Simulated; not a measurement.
```yaml
crystal:
  lattice:
    - [11.00000, 0.00000, 0.00000]
    - [0.00000, 11.00000, 0.00000]
    - [0.00000, 0.00000, 4.30768]
  atoms:
    - { symbol: Be, position: [0.50000, 0.50000, 0.00000] }
    - { symbol: Be, position: [0.50000, 0.50000, 0.50000] }
```

Levels: PBE (plane waves to 420 eV, PAW); r2SCAN (plane waves to 500 eV, PAW). Unmarked values and the geometry are of the first. Mesh 1×1×72. No spin polarisation, so a magnetic state wasn't tested. Isolated but for its images some 11 Å away. A model structure. Only distortions within the start's symmetry and period were free. Pairing along the axis, which can change the band edges, is among the distortions not tried. Buckling under compression is shut out by symmetry and the short period.

**Question.** Say what this body is, and give its properties.

**Answer.** Free linear chain of Be atoms. A hypothetical model.
- PBE gap = 0.30 eV, at Γ of this two-atom cell only by folding; in the one-atom cell of the evenly spaced chain it is indirect, from the zone edge to Γ
- electron mass along the axis (PBE) = 1.0 mₑ
- hole mass along the axis (PBE) = 0.39 mₑ
- valence and conduction edges under the vacuum level (PBE) = 3.33 and 3.03 eV
- r2SCAN gap at this geometry = 0.54 eV
- axial stiffness dF/dε = 21 nN
